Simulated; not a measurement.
The parent structure is CsPbCl3 in the cubic perovskite structure (space group Pm-3m, No. 221).

```
CELL_PARAMETERS angstrom
      5.61875     0.00000     0.00000
      0.00000     5.61875     0.00000
      0.00000     0.00000     5.61875
ATOMIC_POSITIONS crystal
  Cs 0.00000 0.00000 0.00000
  Pb 0.50000 0.50000 0.50000
  Cl 0.00000 0.50000 0.50000
  Cl 0.50000 0.50000 0.00000
  Cl 0.50000 0.00000 0.50000
```

Levels (PAW): PBEsol (420 eV, no SOC); HSE06 (420 eV, no spin-orbit coupling).

Its gap is 1.83 eV with PBEsol and 2.64 eV with HSE06.

Modification: a hydrostatic pressure of 9 GPa.

With PBEsol the gap becomes 0.56 eV.

Question: If the HSE06 correction stayed the same, what would the HSE06 gap be, and what does the HSE06 run give?

Answer: A rigid correction of +0.81 eV gives 1.37 eV. The HSE06 run gives 1.20 eV, so the correction itself changes by -0.17 eV.

Single points use the geometry relaxed with PBEsol. HSE06 gaps are upper bounds (no full band path). Spin-orbit coupling, missing from the scalar runs, can matter with Pb. Load acts through the strain it causes; cell and atoms are relaxed under it. Stability against distortions was not tested. No other phases were tried under pressure. Many cubic perovskites are stable only at high temperature; tilts and polar distortions were not tested. This is not the structure that CsPbCl3 has at room temperature and ambient pressure.
